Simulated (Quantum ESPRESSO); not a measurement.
**Quantum ESPRESSO run on Mo3Se2S4 (P3m1, 9 atoms in the cell): self-consistent single point**

Level of theory: PBEsol, GBRV 1.5 ultrasoft (PBESOL) pseudopotentials (plane waves; Quantum ESPRESSO).

The input file:

```fortran
&control
  calculation = 'scf'
  prefix = 'mo3(ses2)2'
  outdir = './tmp/'
  pseudo_dir = './'
  tprnfor = .true.
  tstress = .true.
/
&system
  ibrav = 0
  celldm(1) = 6.0972206469
  nat = 9
  ntyp = 3
  ecutwfc = 40
  ecutrho = 320
  occupations = 'fixed'
  nbnd = 41
/
&electrons
  conv_thr = 1.0d-10
  mixing_beta = 0.7
/
ATOMIC_SPECIES
Mo    95.9500  mo_pbesol_v1.uspp.F.UPF
Se    78.9710  se_pbesol_v1.uspp.F.UPF
S     32.0600  s_pbesol_v1.4.uspp.F.UPF
ATOMIC_POSITIONS crystal
Mo    0.0000000000    0.0000000000    0.1163400000
Mo    0.0000000000    0.0000000000    0.5783000000
Mo    0.3333333333    0.6666666667    0.3463000000
Se    0.3333333333    0.6666666667    0.5191200000
Se    0.3333333333    0.6666666667    0.6374700000
S     0.0000000000    0.0000000000    0.4002900000
S     0.3333333333    0.6666666667    0.0623500000
S     0.3333333333    0.6666666667    0.1703500000
S     0.0000000000    0.0000000000    0.2923100000
K_POINTS automatic
5 5 1  0 0 0
CELL_PARAMETERS alat
   1.0000000000     0.0000000000     0.0000000000
  -0.5000000000     0.8660254038     0.0000000000
   0.0000000000     0.0000000000     8.8340492018
```

Log, with long lists cut:

```
     Message from routine setup:
     using ibrav=0 with symmetry is DISCOURAGED, use correct ibrav instead
     G-vector sticks info
     --------------------
     sticks:   dense  smooth     PW     G-vecs:    dense   smooth      PW
     Sum         823     421    121               167701    59413    9875

     bravais-lattice index     =            0
     lattice parameter (alat)  =       6.0972  a.u.
     unit-cell volume          =    1734.1481 (a.u.)^3
     number of atoms/cell      =            9
     number of atomic types    =            3
     number of electrons       =        78.00
     number of Kohn-Sham states=           41
     kinetic-energy cutoff     =      40.0000  Ry
     charge density cutoff     =     320.0000  Ry
     scf convergence threshold =      1.0E-10
     mixing beta               =       0.7000
     number of iterations used =            8  plain     mixing
     Exchange-correlation= SLA  PW   PSX  PSC
                           (   1   4  10   8   0   0   0)

     crystal axes: (cart. coord. in units of alat)
               a(1) = (   1.000000   0.000000   0.000000 )
               a(2) = (  -0.500000   0.866025   0.000000 )
               a(3) = (   0.000000   0.000000   8.834049 )

     reciprocal axes: (cart. coord. in units 2 pi/alat)
               b(1) = (  1.000000  0.577350 -0.000000 )
               b(2) = (  0.000000  1.154701  0.000000 )
               b(3) = (  0.000000 -0.000000  0.113198 )

     ./mo_pbesol_v1.uspp.F.UPF
     Pseudo is Ultrasoft + core correction, Zval = 14.0
     Using radial grid of  889 points,  6 beta functions with:
     Q(r) pseudized with  6 coefficients,  rinner =    1.000   1.000   1.000
                                                       1.000   1.000

     ./se_pbesol_v1.uspp.F.UPF
     Pseudo is Ultrasoft + core correction, Zval =  6.0
     Using radial grid of  877 points,  6 beta functions with:
     Q(r) pseudized with  8 coefficients,  rinner =    1.300   1.300   1.300
                                                       1.300   1.300

     ./s_pbesol_v1.4.uspp.F.UPF
     Pseudo is Ultrasoft + core correction, Zval =  6.0
     Using radial grid of  907 points,  6 beta functions with:
     Q(r) pseudized with  8 coefficients,  rinner =    1.300   1.300   1.300
                                                       1.300   1.300

     atomic species   valence    mass     pseudopotential
     Mo               14.00    95.95000     Mo( 1.00)
     Se                6.00    78.97100     Se( 1.00)
     S                 6.00    32.06000     S ( 1.00)

      6 Sym. Ops. (no inversion) found

   Cartesian axes

     site n.     atom                  positions (alat units)
         1        Mo     tau(   1) = (   0.0000000   0.0000000   1.0277533  )
         2        Mo     tau(   2) = (   0.0000000   0.0000000   5.1087307  )
         3        Mo     tau(   3) = (  -0.0000000   0.5773503   3.0592312  )
         4        Se     tau(   4) = (  -0.0000000   0.5773503   4.5859316  )
         5        Se     tau(   5) = (  -0.0000000   0.5773503   5.6314413  )
         6        S      tau(   6) = (   0.0000000   0.0000000   3.5361816  )
         7        S      tau(   7) = (  -0.0000000   0.5773503   0.5508030  )
         8        S      tau(   8) = (  -0.0000000   0.5773503   1.5048803  )
         9        S      tau(   9) = (   0.0000000   0.0000000   2.5822809  )

     number of k points=     5
                       cart. coord. in units 2pi/alat
        k(    1) = (   0.0000000   0.0000000   0.0000000), wk =   0.0800000
        k(    2) = (   0.0000000   0.2309401   0.0000000), wk =   0.4800000
        k(    3) = (   0.0000000   0.4618802   0.0000000), wk =   0.4800000
        k(    4) = (   0.2000000   0.3464102   0.0000000), wk =   0.4800000
        k(    5) = (   0.2000000   0.5773503   0.0000000), wk =   0.4800000

     Dense  grid:   167701 G-vectors     FFT dimensions: (  36,  36, 320)

     Smooth grid:    59413 G-vectors     FFT dimensions: (  25,  25, 225)

     Initial potential from superposition of free atoms

     starting charge      77.9968, renormalised to      78.0000

     negative rho (up, down):  9.346E-04 0.000E+00

     Self-consistent Calculation

     iteration #  1     ecut=    40.00 Ry     beta= 0.70
     Davidson diagonalization with overlap
     ethr =  1.00E-02,  avg # of iterations =  2.0

     Threshold (ethr) on eigenvalues was too large:
     Diagonalizing with lowered threshold

     Davidson diagonalization with overlap
     ethr =  5.09E-04,  avg # of iterations =  2.0

     negative rho (up, down):  9.920E-04 0.000E+00

     total energy              =    -601.01722123 Ry
     estimated scf accuracy    <       0.44367190 Ry

     iteration #  2     ecut=    40.00 Ry     beta= 0.70
     Davidson diagonalization with overlap
     ethr =  5.69E-04,  avg # of iterations =  7.2

     negative rho (up, down):  1.040E-03 0.000E+00

     total energy              =    -599.83821613 Ry
     estimated scf accuracy    <      20.80864597 Ry

     iteration #  3     ecut=    40.00 Ry     beta= 0.70
     Davidson diagonalization with overlap
     ethr =  5.69E-04,  avg # of iterations = 13.4

     negative rho (up, down):  9.877E-04 0.000E+00

     total energy              =    -597.76883072 Ry
     estimated scf accuracy    <     267.97860508 Ry

   [... 22 blocks of this kind left out ...]

     iteration # 26     ecut=    40.00 Ry     beta= 0.70
     Davidson diagonalization with overlap
     ethr =  1.45E-12,  avg # of iterations =  4.6

     negative rho (up, down):  9.473E-04 0.000E+00

     total energy              =    -601.24245254 Ry
     estimated scf accuracy    <          6.6E-10 Ry

     iteration # 27     ecut=    40.00 Ry     beta= 0.70
     Davidson diagonalization with overlap
     ethr =  8.42E-13,  avg # of iterations =  3.2

     negative rho (up, down):  9.473E-04 0.000E+00

     End of self-consistent calculation

          k = 0.0000 0.0000 0.0000 (  7429 PWs)   bands (ev):

   -56.4203 -56.4130 -55.6098 -30.5599 -30.5529 -30.3969 -30.3969 -30.3902
   -30.3902 -29.8382 -29.5726 -29.5726  -9.6167  -9.5638  -9.3981  -8.4157
    -8.2454  -8.1550  -1.3244  -1.0474  -0.5397   1.6669   1.6669   1.6697
     1.6697   2.2930   2.7779   2.7779   2.7865   2.7865   2.8317   3.0465
     3.0465   3.4325   4.0866   4.0866   4.3530   4.7073   4.9869   7.0751
     7.0751

          k = 0.0000 0.2309 0.0000 (  7385 PWs)   bands (ev):

   -56.4093 -56.4021 -55.5988 -30.5372 -30.5301 -30.5127 -30.5061 -30.4234
   -30.4168 -29.8141 -29.6865 -29.5986  -9.0872  -9.0372  -8.8273  -8.1036
    -8.0240  -7.9551  -0.8091  -0.5585   0.0632   0.7430   0.7740   1.1717
     1.3701   1.8203   1.9715   2.0859   2.0979   2.2098   2.2184   3.1893
     3.3310   3.4730   3.6062   3.8979   4.0508   4.1128   4.3689   6.5486
     6.7651

   [... 3 blocks of this kind left out ...]

     highest occupied, lowest unoccupied level (ev):     4.9869    6.2466

!    total energy              =    -601.24245254 Ry
     estimated scf accuracy    <          9.5E-11 Ry

     The total energy is the sum of the following terms:
     one-electron contribution =   -2635.91237741 Ry
     hartree contribution      =    1335.31322040 Ry
     xc contribution           =    -150.01459173 Ry
     ewald contribution        =     849.37129620 Ry

     convergence has been achieved in  27 iterations

     negative rho (up, down):  9.473E-04 0.000E+00

     Forces acting on atoms (cartesian axes, Ry/au):

     atom    1 type  1   force =     0.00000000   -0.00000000   -0.00002176
     atom    2 type  1   force =     0.00000000    0.00000000    0.00044053
     atom    3 type  1   force =     0.00000000   -0.00000000   -0.00045421
     atom    4 type  2   force =     0.00000000   -0.00000000    0.00399213
     atom    5 type  2   force =     0.00000000    0.00000000   -0.00569044
     atom    6 type  3   force =     0.00000000    0.00000000   -0.00537401
     atom    7 type  3   force =     0.00000000    0.00000000    0.00736770
     atom    8 type  3   force =     0.00000000    0.00000000   -0.00624223
     atom    9 type  3   force =     0.00000000   -0.00000000    0.00598230

     Total force =     0.014375     Total SCF correction =     0.000067

     negative rho (up, down):  9.473E-04 0.000E+00
          total   stress  (Ry/bohr**3)                   (kbar)     P=      -22.20
  -0.00018633   0.00000000   0.00000000          -27.41        0.00        0.00
   0.00000000  -0.00018633  -0.00000000            0.00      -27.41       -0.00
   0.00000000  -0.00000000  -0.00007997            0.00       -0.00      -11.76

   JOB DONE.
```

The run converged in 27 iterations.

The cell is a slab of three layers (two of MoS2, one of MoSe2) with vacuum along c, not a bulk crystal. The stress and pressure are averaged over the whole cell, vacuum included, so they are not those of a bulk material. The starting cell comes from a database of computed structures (which also holds hypothetical and non-ambient phases and stackings), without a prior relaxation at this level. Another mesh or the band path of this cell gives a smaller gap, so the gap between the highest occupied and lowest unoccupied levels in the log is not converged in the mesh.

Cost on one core of a shared machine: roughly 4 min.
